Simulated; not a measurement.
Reference: ZnS (P6_3mc), r2SCAN with spin-orbit coupling, rigid bands (plane waves, PAW); axes and stresses refer to this cell.

```xyz
4
Lattice="3.7821 0.0000 0.0000 -1.8911 3.2754 0.0000 0.0000 0.0000 6.2078" Properties=species:S:1:pos:R:3 pbc="T T T"
Zn     0.0000     2.1836     0.0026
Zn     1.8911     1.0918     3.1065
S      0.0000     2.1836     2.3253
S      1.8911     1.0918     5.4292
```

The electron conductivity mass is 0.21 mₑ and the hole conductivity mass is 1.14 mₑ. The Seebeck coefficient, n-type 1e19 cm⁻³ comes out as -119 μV/K.

```json
[
 {"Change": "hydrostatic pressure of -1 GPa (compression positive)", "electron conductivity mass": "0.21 mₑ", "hole conductivity mass": "1.16 mₑ", "Seebeck coefficient, n-type 1e19 cm⁻³": "[?]"},
 {"Change": "hydrostatic pressure of -3 GPa (compression positive)", "electron conductivity mass": "0.20 mₑ", "hole conductivity mass": "1.20 mₑ", "Seebeck coefficient, n-type 1e19 cm⁻³": "-116 μV/K"},
 {"Change": "uniaxial stress along c of -2 GPa (compression positive)", "electron conductivity mass": "0.21 mₑ", "hole conductivity mass": "1.11 mₑ", "Seebeck coefficient, n-type 1e19 cm⁻³": "[?]"},
 {"Change": "uniaxial stress along c of -4 GPa (compression positive)", "electron conductivity mass": "0.21 mₑ", "hole conductivity mass": "1.11 mₑ", "Seebeck coefficient, n-type 1e19 cm⁻³": "-118 μV/K"},
 {"Change": "uniaxial stress along c of 1 GPa (compression positive)", "electron conductivity mass": "[?]", "hole conductivity mass": "1.18 mₑ", "Seebeck coefficient, n-type 1e19 cm⁻³": "-119 μV/K"},
 {"Change": "uniaxial stress along c of 4 GPa (compression positive)", "electron conductivity mass": "0.21 mₑ", "hole conductivity mass": "0.73 mₑ", "Seebeck coefficient, n-type 1e19 cm⁻³": "[?]"}
]
```

Task: Some entries are withheld; supply them.

Result: 
- hydrostatic pressure of -1 GPa (compression positive), Seebeck coefficient, n-type 1e19 cm⁻³: -118 μV/K
- uniaxial stress along c of -2 GPa (compression positive), Seebeck coefficient, n-type 1e19 cm⁻³: -118 μV/K
- uniaxial stress along c of 1 GPa (compression positive), electron conductivity mass: 0.21 mₑ
- uniaxial stress along c of 4 GPa (compression positive), Seebeck coefficient, n-type 1e19 cm⁻³: -120 μV/K

Masses are for dilute carriers at 300 K, harmonic means over directions unless an axis is named. Seebeck coefficients are for the stated density at 300 K, with one relaxation time for all states and whether or not that doping can be reached. Stresses and pressures are the targets of the relaxation.  The structure type is held under load, also where the real crystal would transform.

ZnS (P6_3mc) is not the form stable at room temperature and pressure; it is a metastable, high-pressure, high- or low-temperature or hypothetical form.
